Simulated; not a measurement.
## Pressure series in V4GaS8

The reference is V4GaS8 (space group F-43m, No. 216).

```
V4GaS8
1.0
    0.00000     4.75421     4.75421
    4.75421     0.00000     4.75421
    4.75421     4.75421     0.00000
V Ga S
4 1 8
Direct
  0.60388   0.60388   0.18836
  0.60388   0.18836   0.60388
  0.18836   0.60388   0.60388
  0.60388   0.60388   0.60388
  0.00000   0.00000   0.00000
  0.86241   0.86241   0.41276
  0.86241   0.41276   0.86241
  0.41276   0.86241   0.86241
  0.86241   0.86241   0.86241
  0.36948   0.36948   0.89156
  0.36948   0.89156   0.36948
  0.89156   0.36948   0.36948
  0.36948   0.36948   0.36948
```

Cell and atoms are relaxed at each pressure.

Calculations: PBEsol (plane waves to 420 eV, PAW, no SOC).

Notes on the quantities. enthalpy: H = E + PV relative to the base's energy.

```
variant                enthalpy  volume per atom
----------------  -------------  ---------------
base                          –         16.53 Å³
pressure −2 GPa   -0.21 eV/atom         16.93 Å³
pressure −1 GPa   -0.10 eV/atom         16.72 Å³
pressure 0.3 GPa  +0.03 eV/atom         16.48 Å³
pressure 0.7 GPa  +0.07 eV/atom         16.41 Å³
pressure 1.5 GPa  +0.15 eV/atom         16.27 Å³
pressure 3 GPa    +0.30 eV/atom         16.03 Å³
pressure 5 GPa    +0.50 eV/atom         15.74 Å³
pressure 7.5 GPa  +0.75 eV/atom         15.41 Å³
pressure 10 GPa   +0.98 eV/atom         15.12 Å³
```

Load acts through the strain it causes; cell and atoms are relaxed under it. Stability against distortions was not tested. No other phases were tried under pressure. Starting moments died away, wholly or in part, for the base; another magnetic solution may exist. All final runs are without spin polarisation. An odd electron count without spin: V4GaS8.

The program is a code for electronic structure.
